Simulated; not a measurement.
A structure of Co-slab on hBN (a run towards one local minimum of the spacing) (the planes next to the gap being B/N below and Co above; layers strained to one cell; started ferromagnetic) off equilibrium:

```yaml
crystal:
  lattice:
    - [2.50882, 0.00000, 0.00000]
    - [-1.25441, 2.17270, 0.00000]
    - [0.00000, 0.00000, 27.08500]
  atoms:
    - { symbol: B, position: [0.33333, 0.66667, 0.33229] }
    - { symbol: N, position: [0.66667, 0.33333, 0.33229] }
    - { symbol: Co, position: [0.66667, 0.33333, 0.44674], spin: 1.7 }
    - { symbol: Co, position: [0.33333, 0.66667, 0.52040], spin: 1.7 }
    - { symbol: Co, position: [0.66667, 0.33333, 0.59406], spin: 1.7 }
    - { symbol: Co, position: [0.33333, 0.66667, 0.66771], spin: 1.7 }
```

The numbers are results of PBE (plane waves to 420 eV, PAW), not measurements. Scalar-relativistic, without spin–orbit coupling. Its k-point mesh 21×21×1, Fermi–Dirac width 0.05 eV. A dipole correction is on.

What forces act on the atoms (eV/Å, in the order given)?


| atom | Fx | Fy | Fz |
|---|---|---|---|
| B1 | 0.000 | 0.000 | 0.178 |
| N2 | 0.000 | 0.000 | -0.211 |
| Co3 | 0.000 | 0.000 | 0.367 |
| Co4 | 0.000 | 0.000 | -0.658 |
| Co5 | 0.000 | 0.000 | 0.605 |
| Co6 | 0.000 | 0.000 | -0.280 |
